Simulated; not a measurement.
Consider this model of amorphous carbon (C₆₄).

```yaml
crystal:
  lattice:
    - [8.10558, 0.00000, 0.00000]
    - [0.00000, 8.10558, 0.00000]
    - [0.00000, 0.00000, 8.10558]
  atoms:
    - { symbol: C, position: [0.73931, 0.38153, 0.21361] }
    - { symbol: C, position: [0.88254, 0.87357, 0.53941] }
    - { symbol: C, position: [0.48885, 0.30927, 0.72082] }
    - { symbol: C, position: [0.71573, 0.59361, 0.83774] }
    - { symbol: C, position: [0.59307, 0.73186, 0.59015] }
    - { symbol: C, position: [0.69472, 0.49534, 0.53274] }
    - { symbol: C, position: [0.32439, 0.22689, 0.10855] }
    - { symbol: C, position: [0.83882, 0.86516, 0.24565] }
    - { symbol: C, position: [0.96838, 0.58325, 0.09933] }
    - { symbol: C, position: [0.02573, 0.95590, 0.45312] }
    - { symbol: C, position: [0.83966, 0.47718, 0.10694] }
    - { symbol: C, position: [0.70841, 0.88217, 0.13273] }
    - { symbol: C, position: [0.83785, 0.74080, 0.38918] }
    - { symbol: C, position: [0.93389, 0.80716, 0.70828] }
    - { symbol: C, position: [0.05850, 0.29857, 0.75696] }
    - { symbol: C, position: [0.79106, 0.19762, 0.77594] }
    - { symbol: C, position: [0.71244, 0.46350, 0.97099] }
    - { symbol: C, position: [0.19876, 0.37060, 0.69153] }
    - { symbol: C, position: [0.53596, 0.67992, 0.29419] }
    - { symbol: C, position: [0.66766, 0.66511, 0.43153] }
    - { symbol: C, position: [0.95013, 0.01483, 0.29791] }
    - { symbol: C, position: [0.35481, 0.51069, 0.48015] }
    - { symbol: C, position: [0.98281, 0.62242, 0.38180] }
    - { symbol: C, position: [0.27176, 0.72578, 0.04536] }
    - { symbol: C, position: [0.09768, 0.84011, 0.76429] }
    - { symbol: C, position: [0.70565, 0.00789, 0.00872] }
    - { symbol: C, position: [0.19586, 0.46202, 0.54438] }
    - { symbol: C, position: [0.07743, 0.61512, 0.23544] }
    - { symbol: C, position: [0.10006, 0.22742, 0.91358] }
    - { symbol: C, position: [0.51277, 0.87517, 0.61171] }
    - { symbol: C, position: [0.13479, 0.75243, 0.92453] }
    - { symbol: C, position: [0.55764, 0.78447, 0.15312] }
    - { symbol: C, position: [0.54294, 0.21080, 0.30647] }
    - { symbol: C, position: [0.98810, 0.67057, 0.95244] }
    - { symbol: C, position: [0.22380, 0.12948, 0.22351] }
    - { symbol: C, position: [0.57208, 0.00107, 0.50737] }
    - { symbol: C, position: [0.47345, 0.29163, 0.16760] }
    - { symbol: C, position: [0.60755, 0.19511, 0.80517] }
    - { symbol: C, position: [0.37762, 0.61354, 0.33149] }
    - { symbol: C, position: [0.22345, 0.91176, 0.66473] }
    - { symbol: C, position: [0.57514, 0.03073, 0.90060] }
    - { symbol: C, position: [0.86888, 0.42766, 0.56916] }
    - { symbol: C, position: [0.99325, 0.15483, 0.02631] }
    - { symbol: C, position: [0.18628, 0.97194, 0.49562] }
    - { symbol: C, position: [0.86002, 0.69138, 0.82859] }
    - { symbol: C, position: [0.46300, 0.09348, 0.40372] }
    - { symbol: C, position: [0.82436, 0.13990, 0.96383] }
    - { symbol: C, position: [0.42797, 0.80402, 0.02992] }
    - { symbol: C, position: [0.90094, 0.30326, 0.68500] }
    - { symbol: C, position: [0.33694, 0.32075, 0.79352] }
    - { symbol: C, position: [0.61451, 0.58697, 0.68766] }
    - { symbol: C, position: [0.38049, 0.90229, 0.72826] }
    - { symbol: C, position: [0.26762, 0.25209, 0.94555] }
    - { symbol: C, position: [0.05742, 0.09820, 0.17672] }
    - { symbol: C, position: [0.72188, 0.28808, 0.91689] }
    - { symbol: C, position: [0.71701, 0.24300, 0.31560] }
    - { symbol: C, position: [0.51895, 0.44404, 0.59127] }
    - { symbol: C, position: [0.01773, 0.50809, 0.50418] }
    - { symbol: C, position: [0.81252, 0.11494, 0.37801] }
    - { symbol: C, position: [0.45036, 0.91184, 0.89212] }
    - { symbol: C, position: [0.74269, 0.00619, 0.49597] }
    - { symbol: C, position: [0.59551, 0.40727, 0.11772] }
    - { symbol: C, position: [0.24536, 0.64342, 0.20568] }
    - { symbol: C, position: [0.29212, 0.06424, 0.37809] }
```

Level of theory: PBE-D3(BJ), scalar-relativistic without spin-orbit coupling (plane waves to 420 eV, PAW). Neutral PBE cell, which sets geometry, pressure and energy: sampling: a 2×2×2 Γ-centred mesh; Fermi-Dirac width 0.05 eV; no spin polarisation.

A CHGNet melt-quench gave the starting glass, which DFT then relaxed. The hot cell started wider than the set density and was brought back towards it in steps. It is the lowest in DFT energy of 2 quenches. It is a model cell: composition and starting density were chosen by hand, and all elements were melted together. The geometry includes D3(BJ) dispersion. A short ab initio anneal came between quench and relaxation. Its density started from a set value of 2.69 and ended at 2.40 g/cm³. The simulated quench (nominally 410 K/ps over its main leg) is rapid and tends to freeze in more defects than a deposited or slowly cooled glass has. One small periodic cell is one sample of the glass; other quenches scatter about these values. The volume was free in the relaxation, at fixed shape. Cycles of charging lowered its energy after that relaxation.

### Question
Give the pressure, the energy against reference phases and the spacing of the highest filled and lowest empty levels.

### Answer

| Property | Result |
|---|---|
| Pressure on a 2×2×2 Γ-centred mesh | 0.13 GPa |
| Largest force and stress component on that mesh (the relaxation ran on one k-point at (1/4, 1/4, 1/4)) | 0.49 eV/Å and 5.8 GPa |
| Energy relative to graphite (lowest mix at this level among the phases computed, not always the ambient ones) | 52.0 kJ/mol of atoms |
| Gap on a 2×2×2 Γ-centred mesh (PBE) | within the smearing (under twice its width) |

### Question
At PBE and the zone centre, how localised are the states just below and above the Fermi level (participation number: the atoms over which a state spreads)?

### Answer
The highest filled state is spread over 32.8 atoms' worth, largest on C8, with weights by element (charge in smoothed Voronoi cells) C 1.00. The lowest empty state is spread over 28.8 atoms' worth, largest on C10, with weights by element (charge in smoothed Voronoi cells) C 1.00.

The levels at the Fermi energy are partly filled. A closed spacing in one fast-quenched cell at PBE doesn't show the material to be a metal.

Bonds are counted up to C-C 1.80 Å.
